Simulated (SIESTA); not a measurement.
# Worked example: self-consistent single point of SrO (Fm-3m, 2 atoms in the cell) in SIESTA

Computed with GGA PBEsol, numerical atomic orbitals DZP, PseudoDojo PBEsol standard norm-conserving potentials (rewritten from UPF to PSML) (SIESTA 5.4.2).

Input as run:

```
# files in the folder: Sr.psml O.psml (PseudoDojo PBEsol standard)
SystemName  SrO
SystemLabel SrO

NumberOfAtoms                2
NumberOfSpecies              2
%block ChemicalSpeciesLabel
  1 38 Sr
  2 8 O
%endblock ChemicalSpeciesLabel
LatticeConstant              3.630428 Ang
%block LatticeVectors
     0.000000000    0.707106710    0.707106710
     0.707106710    0.000000000    0.707106710
     0.707106710    0.707106710    0.000000000
%endblock LatticeVectors
AtomicCoordinatesFormat      ScaledCartesian
%block AtomicCoordinatesAndAtomicSpecies
     0.000000000    0.000000000    0.000000000  1
     0.707106710    0.707106710    0.707106710  2
%endblock AtomicCoordinatesAndAtomicSpecies

XC.functional                GGA
XC.authors                   PBEsol
PAO.BasisSize                DZP
PAO.EnergyShift              0.01 Ry
MeshCutoff                   300 Ry
%block kgrid.MonkhorstPack
    8   0   0  0.0
    0   8   0  0.0
    0   0   8  0.0
%endblock kgrid.MonkhorstPack
OccupationFunction           FD
ElectronicTemperature        0.05 eV

MaxSCFIterations             150
SCF.Mixer.Method             Broyden
SCF.Mixer.Weight             0.1
SCF.Mixer.History            6
SCF.DM.Tolerance             1.0E-04
Diag.ParallelOverK           true
WriteForces                  true
Charge.Mulliken              end
```

The program printed (abridged):

```
reinit: Reading from file input.fdf

reinit: System Name: SrO
reinit: System Label: SrO

coor:   Atomic-coordinates input format  =     Cartesian coordinates
coor:                                          (in units of alat)

siesta: Atomic coordinates (Bohr) and species
siesta:      0.00000   0.00000   0.00000  1        1
siesta:      4.85112   4.85112   4.85112  2        2

siesta: System type = bulk

initatomlists: Number of atoms, orbitals, and projectors:      2    22    31

siesta: ******************** Simulation parameters ****************************
redata: Spin configuration                          = none
redata: Time-Reversal Symmetry                      = T
redata: Number of Atomic Species                    =        2
redata: Mesh Cutoff                                 =   300.0000 Ry
redata: Net charge of the system                    =     0.0000 |e|
redata: Min. number of SCF Iter                     =        0
redata: Max. number of SCF Iter                     =      150
redata: SCF convergence failure will abort job
redata: SCF mix quantity                            = Hamiltonian
redata: Mix DM or H after convergence               =   F
redata: Recompute H after scf cycle                 =   F
redata: Mix DM in first SCF step                    =   T
redata: No kicks to SCF
redata: DM Mixing Weight for Kicks                  =     0.5000
redata: Require Harris convergence for SCF          =   F
redata: Harris energy tolerance for SCF             =     0.000100 eV
redata: Require DM convergence for SCF              =   T
redata: DM tolerance for SCF                        =     0.000100
redata: Require EDM convergence for SCF             =   F
redata: EDM tolerance for SCF                       =     0.001000 eV
redata: Require H convergence for SCF               =   T
redata: Hamiltonian tolerance for SCF               =     0.001000 eV
redata: Require (free) Energy convergence for SCF   =   F
redata: (free) Energy tolerance for SCF             =     0.000100 eV
redata: Using DFT-D3 dispersion                     =   F
redata: Using Saved Data (generic)                  =   F
redata: Method of Calculation                       = Diagonalization
redata: Electronic Temperature                      =   580.2259 K
redata: Number of TDED substeps                     =        3
redata: Dynamics option                             = Single-point calculation
redata: Save all siesta data in one NC              =   F
redata: ***********************************************************************

%block SCF.Mixers
  Broyden
%endblock SCF.Mixers

%block SCF.Mixer.Broyden
  # Mixing method
  method broyden

  # Mixing options
  weight 0.1000
  weight.linear 0.1000
  weight.prime 0.1000
  history 6
%endblock SCF.Mixer.Broyden

DM_history_depth set to one: no extrapolation allowed by default for geometry relaxation
Size of DM history Fstack: 1
Total number of electrons:    16.000000
Total ionic charge:    16.000000

* ProcessorY, Blocksize:    1  23

* Orbital distribution balance (max,min):    22    22

k-point displ. along   1 input, could be:     0.00    0.50
k-point displ. along   2 input, could be:     0.00    0.50
k-point displ. along   3 input, could be:     0.00    0.50
 Kpoints in:          320 . Kpoints trimmed:          296

siesta: k-grid: Number of k-points = 296
siesta: k-points from Monkhorst-Pack grid
siesta: k-cutoff (effective) =    14.522 Ang
siesta: k-point supercell and displacements
siesta: k-grid:     8     0     0      0.000
siesta: k-grid:     0     8     0      0.000
siesta: k-grid:     0     0     8      0.000

diag: Algorithm                                     = D&C
diag: Parallel over k                               =   F
diag: Use parallel 2D distribution                  =   F
diag: Parallel block-size                           = 23
diag: Parallel distribution                         =     1 x     1
diag: Used triangular part                          = Lower
diag: Absolute tolerance                            =  0.100E-15
diag: Orthogonalization factor                      =  0.100E-05
diag: Memory factor                                 =  1.0000

superc: Internal auxiliary supercell:     7 x     7 x     7  =     343
superc: Number of atoms, orbitals, and projectors:    686   7546  10633

                        Single-point calculation

superc: Internal auxiliary supercell:     7 x     7 x     7  =     343
superc: Number of atoms, orbitals, and projectors:    686   7546  10633

outcell: Unit cell vectors (Ang):
        0.000000    2.567100    2.567100
        2.567100    0.000000    2.567100
        2.567100    2.567100    0.000000

outcell: Cell vector modules (Ang)   :    3.630428    3.630428    3.630428
outcell: Cell angles (23,13,12) (deg):     60.0000     60.0000     60.0000
outcell: Cell volume (Ang**3)        :     33.8344
new_DM -- step:     1
Initializing Density Matrix...

Attempting to read DM from file... Failed...
DM filled with atomic data:

InitMesh: MESH = 32 x 32 x 32 = 32768
InitMesh: Mesh cutoff (required, used) =   300.000   322.090 Ry

stepf: Fermi-Dirac step function

        iscf     Eharris(eV)        E_KS(eV)     FreeEng(eV)     dDmax    Ef(eV) dHmax(eV)
   scf:    1    -1364.079864    -1376.812778    -1376.812778  1.075321 -6.943408 11.527390
   scf:    2    -1379.585102    -1378.279612    -1378.279612  0.154828 -7.307776  8.211197
   scf:    3    -1380.084227    -1379.823140    -1379.823140  0.517440 -5.379812  0.808000
   scf:    4    -1379.853408    -1379.844254    -1379.844254  0.046414 -5.411231  0.769495
   scf:    5    -1379.869137    -1379.858023    -1379.858023  0.050552 -6.043986  0.045520
   scf:    6    -1379.857986    -1379.858006    -1379.858006  0.001577 -6.049495  0.057084
   scf:    7    -1379.858247    -1379.858169    -1379.858169  0.004995 -6.028232  0.010572
   scf:    8    -1379.858174    -1379.858172    -1379.858172  0.001238 -6.019596  0.002851
   scf:    9    -1379.858172    -1379.858172    -1379.858172  0.000198 -6.019539  0.000544
   scf:   10    -1379.858172    -1379.858172    -1379.858172  0.000026 -6.019532  0.000500

SCF Convergence by DM+H criterion
max |DM_out - DM_in|         :     0.0000257385
max |H_out - H_in|      (eV) :     0.0005002453
SCF cycle converged after 10 iterations

Using DM_out to compute the final energy and forces

siesta: E_KS(eV) =            -1379.8582

siesta: E_KS - E_eggbox =     -1379.8582

siesta: Atomic forces (eV/Ang):
     1    0.000000   -0.000000   -0.000000
     2   -0.000000    0.000000    0.000000
   Tot    0.000000   -0.000000    0.000000
   Max    0.000000
   Res    0.000000    sqrt( Sum f_i^2 / 3N )
   Max    0.000000    constrained

Stress tensor Voigt[x,y,z,yz,xz,xy] (kbar):      -64.37      -64.37      -64.37       -0.06       -0.06       -0.06
(Free)E + p*V (eV/cell)    -1378.4988
Target enthalpy (eV/cell)    -1379.8582

siesta: Program's energy decomposition (eV):
siesta: Ebs     =      -314.037741
siesta: Eions   =      2317.329658
siesta: Ena     =       642.297254
siesta: Ekin    =       554.191985
siesta: Enl     =        68.812867
siesta: Eso     =         0.000000
siesta: Edftu   =         0.000000
siesta: DEna    =        11.831851
siesta: DUscf   =         1.294747
siesta: DUext   =         0.000000
siesta: Ex      =      -314.636203
siesta: Ec      =       -26.321015
siesta: Exc     =      -340.957219
siesta: Eharris =     -1379.858172
siesta: Etot    =     -1379.858172
siesta: FreeEng =     -1379.858172

siesta: Stress tensor (static) (eV/Ang**3):
siesta:    -0.040176   -0.000038   -0.000038
siesta:    -0.000038   -0.040176   -0.000038
siesta:    -0.000038   -0.000038   -0.040176

siesta: Cell volume =         33.834390 Ang**3

siesta: Pressure (static):
siesta:                Solid            Molecule  Units
siesta:           0.00043757          0.00043757  Ry/Bohr**3
siesta:           0.04017607          0.04017607  eV/Ang**3
siesta:          64.36915365         64.36915365  kBar

mulliken: Atomic and Orbital Populations:

Species: Sr
Atom  Qatom  Qorb
               4s      5s      5s      4py     4pz     4px     5py     5pz
               5px
   1  9.028   1.897   0.562  -0.025   1.972   1.972   1.972   0.226   0.226
              0.226

Species: O
Atom  Qatom  Qorb
               2s      2s      2py     2pz     2px     2py     2pz     2px
               3Pdxy   3Pdyz   3Pdz2   3Pdxz   3Pdx2-y2
   2  6.972   1.752  -0.008   2.191   2.191   2.191  -0.453  -0.453  -0.453
              0.001   0.001   0.006   0.001   0.006

mulliken: Qtot =       16.000

Mulliken Atomic Populations:
Atom #   charge [q] valence [e]  Species
     1     0.971986    9.028014  Sr
     2    -0.971986    6.971986  O
 Total    -0.000000
```

The run converged in 10 iterations.

The starting cell has typed, rounded lattice constants, without a prior relaxation at this level. Its lattice was rescaled by up to half a per cent. Values carry the incompleteness of an atom-centred basis. With a pressure of about 6 GPa the cell is away from its equilibrium volume at this level.
